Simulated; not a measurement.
Alloy series in LiF

Start from LiF in the rock salt structure (space group Fm-3m, No. 225; a = 4.0682 Å).

The other end (x = 1) is NaF in the rock salt structure (space group Fm-3m, No. 225): 12.99 Å³/atom, gap 6.09 eV.

Na replaces a fraction x of Li; each row is one arrangement (x, atoms in the cell, starting space group or random), fully relaxed.

All numbers come from PBE (PAW, no SOC).

Notes on the quantities. bowing parameter b of this ordering: Eg = [1−x] Eg[0] + x Eg[1] − b x [1−x]; deviation of the volume from the linear: Vegard-type) interpolation.

```csv
case,mixing energy,bowing parameter b of this ordering,deviation of the volume from the linear
"x(Na) = 0.25, 8 atoms, C2/m",+37 meV/atom,3.1 eV,+1.9 %
"x(Na) = 0.25, 8 atoms, I4/mmm",+52 meV/atom,2.7 eV,+2.1 %
"x(Na) = 0.667, 6 atoms, P-3m1",+36 meV/atom,1.9 eV,-0.3 %
"x(Na) = 0.75, 8 atoms, I4/mmm",+36 meV/atom,1.9 eV,(withheld)
"x(Na) = 0.75, 8 atoms, Pm-3m",+50 meV/atom,1.8 eV,(withheld)
```

**Question.** Some entries are withheld; estimate them.

**Answer.** 
- x(Na) = 0.75, 8 atoms, I4/mmm, deviation of the volume from the linear: +1.0 %
- x(Na) = 0.75, 8 atoms, Pm-3m, deviation of the volume from the linear: +1.7 %

These are small ordered cells, not random alloys; other orderings at the same x differ. Stability against distortions was not tested.
